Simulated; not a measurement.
Levels about the gap of amorphous In24O37Zn (62 atoms in a cell of 876 Å³, 6.47 g/cm³; zone centre alone, so wide bands show as single levels with stretches between that a denser mesh fills), at the geometry that PBE relaxed, where it gives 1.4 GPa on a denser mesh. The participation number counts the atoms over which a state spreads; weights are charges in smoothed Voronoi cells. The levels come from a single point, so bond lengths are those of that geometry. Method of the levels: PBE, scalar-relativistic without spin-orbit coupling. Sampling: the zone centre alone; Fermi-Dirac width 0.02 eV; no spin polarisation. At PBE the levels at the filled edge of the gap are localised (band-tail or defect states), and the nearest spread-out levels lie 0.7 eV apart at the zone centre. This spacing is far above the smearing width, but it is a value of this cell at the zone centre alone, not a converged band gap.

Preparation: random packing, a CHGNet melt and quench, and a DFT relaxation. O atoms were pushed apart under 1.9 Å during the dynamics, to hinder bonds among them. The hot cell started wider than the set density and was brought back towards it in steps. It is the lowest in DFT energy of 2 quenches. It is a model cell: composition and starting density were chosen by hand, and all elements were melted together. No dispersion term was used. Its density started from a set value of 6.47 and ended at 6.47 g/cm³. The quench (nominally 330 K/ps over its main leg) was far faster than any real one, so the model tends to hold more defects than a real film. Values belong to this one cell and scatter from quench to quench. The volume was held where the preparation left it and the shape relaxed, at a PBE pressure of 1.4 GPa. Stress components on the final sampling reach 1.5 GPa. On a 2×2×2 Γ-centred mesh force components of up to 0.21 eV/Å stay, since the relaxation ran on the zone centre alone.

```csv
"E - E(highest filled), eV",filling,participation number,largest on,weight O,weight In,weight Zn
-0.48,filled,11.8,"O, 3 neighbours",0.95,0.05,0.00
-0.48,filled,15.9,"O, 3 neighbours",0.95,0.05,0.00
-0.40,filled,14.4,"O, 4 neighbours",0.94,0.06,0.00
-0.40,filled,17.0,"O, 4 neighbours",0.94,0.06,0.00
-0.17,filled,9.8,"O, 3 neighbours",0.91,0.05,0.04
-0.05,filled,5.6,"O, 3 neighbours",0.94,0.04,0.01
0.00,filled,9.4,"O, 3 neighbours",0.81,0.06,0.13
0.29,empty,54.8,"O, 3 neighbours",0.59,0.40,0.02
3.03,empty,36.9,"O, 4 neighbours",0.59,0.40,0.01
3.22,empty,31.5,"In, 5 neighbours",0.62,0.38,0.00
3.48,empty,39.5,"In, 5 neighbours",0.60,0.39,0.01
3.55,empty,47.9,"In, 6 neighbours",0.62,0.38,0.00
3.57,empty,42.9,"In, 5 neighbours",0.60,0.39,0.01
3.70,empty,40.7,"In, 6 neighbours",0.62,0.38,0.01
```

Most localised among these is the filled level at -0.05 eV, on a O atom, which has 3 neighbours (In 2.12 Å, In 2.14 Å, In 2.23 Å).
